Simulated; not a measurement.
# rock-salt YAs (0 0 1) on silicon (0 0 1) (film strained to the substrate, started from cuts of the bulks and a machine-learned relaxation; slabs Si60 and As16Y16, which can lie off the formulas)

A periodic stack without vacuum, rock-salt YAs (0 0 1) on silicon (0 0 1) (film strained to the substrate, started from cuts of the bulks and a machine-learned relaxation; slabs Si60 and As16Y16, which can lie off the formulas): substrate slab Si60, film As16Y16, surface cells [[-3, -1], [-1, -2]] and [[2, 0], [2, 2]], film strained by +5.0 and +5.0 %, outermost planes Si/Si and AsY/AsY as cut, which need not be the usual terminations and can put a slab off its formula.

The start was prepared with a machine-learned potential, and the result is one local minimum, with the in-plane cell held and forces under 0.04 eV/Å; the film can end far from its bulk form.

Values marked by level come from PBE (plane waves to 420 eV, PAW); r2SCAN (plane waves to 500 eV, PAW). Geometries and values that name no level are of the first. Spin–orbit coupling is left out; the runs are not spin-polarised; PBE gaps are too small against experiment. Its k-point mesh 3×3×1, Fermi–Dirac width 0.05 eV.

* **interface area**: 74.8 Å²
* **period**: 28.09 Å
* **heights between the nearest atoms of the two slabs at the two interfaces**: 2.05 and 2.02 Å
* **Si–Y contacts across the interfaces within 1.22 times the sum of covalent radii**: 18, mean 3.25 Å
* **As–Si contacts across the interfaces within 1.22 times the sum of covalent radii**: 6, mean 2.48 Å
* **hole barrier (PBE)**: 0.09 eV
* **electron barrier (PBE)**: 0.52 eV
* **hole barrier (r2SCAN on the PBE geometry)**: 0.15 eV
* **electron barrier (r2SCAN on the PBE geometry)**: 0.64 eV

```
Y4As4Si15
1.0
    8.64748    -0.00225    -0.15339
   -0.00128     8.64670    -0.19587
   -0.78282    -4.09256    28.20657
Si As Y
60 16 16
Direct
  0.81122   0.57940   0.08760
  0.40199   0.77308   0.08414
  0.61398   0.19141   0.09181
  0.21472   0.39672   0.09311
  0.99174   0.98350   0.08538
  0.56742   0.56220   0.04446
  0.15537   0.79685   0.04356
  0.43402   0.32576   0.05066
  0.05261   0.53958   0.04666
  0.80542   0.10756   0.03810
  0.93235   0.33778   0.18800
  0.53134   0.54139   0.18674
  0.71727   0.93731   0.18513
  0.32177   0.13437   0.18326
  0.11980   0.74604   0.18616
  0.72966   0.41058   0.14004
  0.31954   0.61988   0.14104
  0.51222   0.00459   0.13358
  0.11198   0.20815   0.13489
  0.90888   0.81311   0.13630
  0.84028   0.69286   0.28405
  0.43792   0.89328   0.28320
  0.63697   0.29140   0.28263
  0.24180   0.49368   0.28305
  0.03752   0.09260   0.28309
  0.63302   0.76748   0.23578
  0.22990   0.96882   0.23459
  0.43125   0.36268   0.23285
  0.03509   0.56874   0.23517
  0.82960   0.16333   0.23420
  0.95073   0.44393   0.38064
  0.55457   0.64427   0.38246
  0.75332   0.04531   0.37919
  0.35000   0.24928   0.38001
  0.15757   0.84645   0.38025
  0.74402   0.51787   0.33204
  0.35048   0.71915   0.33231
  0.54369   0.12000   0.33173
  0.14319   0.32067   0.33113
  0.94902   0.91933   0.33200
  0.87937   0.79381   0.47537
  0.46915   0.00209   0.47394
  0.66321   0.39475   0.48123
  0.26258   0.59689   0.48035
  0.05937   0.19998   0.47843
  0.66790   0.87363   0.42855
  0.25651   0.07863   0.42870
  0.45738   0.47023   0.43173
  0.06698   0.66834   0.42737
  0.85293   0.27093   0.42958
  0.98380   0.60224   0.57706
  0.60931   0.80706   0.56454
  0.74473   0.05054   0.57040
  0.33485   0.28601   0.57166
  0.22982   0.02587   0.56799
  0.77663   0.62732   0.52329
  0.37788   0.83146   0.52184
  0.56836   0.21741   0.53074
  0.15720   0.42584   0.52983
  0.97604   0.02050   0.52743
  0.60654   0.37614   0.75501
  0.10939   0.37493   0.75530
  0.61287   0.87733   0.76088
  0.10321   0.87965   0.75684
  0.84542   0.08337   0.65209
  0.34417   0.05695   0.65168
  0.84947   0.55808   0.64992
  0.34801   0.58224   0.65646
  0.64261   0.50250   0.96247
  0.14131   0.47792   0.96236
  0.64856   0.98065   0.96622
  0.14321   0.99778   0.95946
  0.86855   0.18545   0.85735
  0.37590   0.18028   0.85481
  0.87635   0.68025   0.85898
  0.37293   0.68292   0.86093
  0.85144   0.12686   0.75564
  0.35263   0.12630   0.75492
  0.86694   0.62707   0.75574
  0.36141   0.62327   0.75807
  0.58364   0.32348   0.65300
  0.10885   0.33314   0.65390
  0.59149   0.81045   0.66255
  0.10521   0.82118   0.65670
  0.90074   0.23701   0.95761
  0.38438   0.22056   0.95287
  0.90661   0.74785   0.96019
  0.38077   0.74211   0.96260
  0.61874   0.43375   0.85829
  0.11814   0.43119   0.85737
  0.63325   0.93442   0.86158
  0.12639   0.92731   0.85799
```
